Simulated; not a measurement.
This concerns the formation energy of AlFe (CsCl type, Pm-3m) from the elements. Reaction: Fe (bcc) + Al (fcc) → AlFe (CsCl type). The sign is products less reactants. The value is per atom of the solid.

AlFe (CsCl type, Pm-3m), 2 atoms in the cell; spin state with PBE: net moment 0.7 μB a cell, k-point mesh 16×16×16 on the run's own vectors.
```yaml
crystal:
  lattice:
    - [2.87558, 0.00000, 0.00000]
    - [0.00000, 2.87558, 0.00000]
    - [0.00000, 0.00000, 2.87558]
  atoms:
    - { symbol: Al, position: [0.00000, 0.00000, 0.00000] }
    - { symbol: Fe, position: [0.50000, 0.50000, 0.50000] }
```

Fe (bcc, Im-3m), 1 atom in the cell; spin state with PBE: net moment 2.2 μB a cell, k-point mesh 30×30×30 on the run's own vectors. Conventional cell: a = b = c = 2.832 Å, α = β = γ = 90.00°.

Al (fcc, Fm-3m), 1 atom in the cell, k-point mesh 26×26×26 on the run's own vectors. Conventional cell: a = b = c = 4.041 Å, α = β = γ = 90.00°.

All numbers come from an electronic-structure code, plane waves with PAW, its PAW set soft_1, cutoff 500 eV for r2SCAN and 420 eV for PBE. The structures are at rest with PBE; other levels are single points on them. Neutral cells; Fermi-Dirac smearing of at most 0.10 eV in the solids, energies taken to zero width. The lattices are those relaxed with PBE, so at other levels the solids can be strained. A dispersion term (D3(BJ), or D4 for r2SCAN) was computed beside these levels and is taken off wherever the name lacks it. Space groups of crystals are read within 0.01 Å. Static lattices, no vibrational contributions. Spin states are those reached from the starting moments, not proven ground states. The state moves with the level: Fe (bcc) has a net moment of 2.6 μB with r2SCAN and 2.2 μB with PBE. Where moments are parallel, another order may lie lower.

### Question
Give the value at the level r2SCAN.

### Answer
-0.12 eV/atom, for Fe (bcc) + Al (fcc) → AlFe (CsCl type).
